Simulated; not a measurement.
Take CdS in the zinc blende structure (space group F-43m, No. 216; a = 5.927 Å) as the base. Axes: x, y, z lie along the cube axes.

Calculations: PBE, without spin-orbit coupling.

Perturbation: a free-standing slab of 6 layers (12 atoms, 2 a layer) is cut normal to [110], with 15 Å of vacuum and the in-plane cell held at bulk.

### Question
Predict the new excess energy per area of both faces and gap character.

### Answer
The excess energy per area of both faces (slab less bulk energy over the cell's area: twice a surface energy) is 0.70 J/m²; the gap character is direct at Γ.

The excess energy carries the mismatch between the slab's and the bulk's meshes. No phonon test of stability was made. Labels are those of the standard path for the cell's own space group.
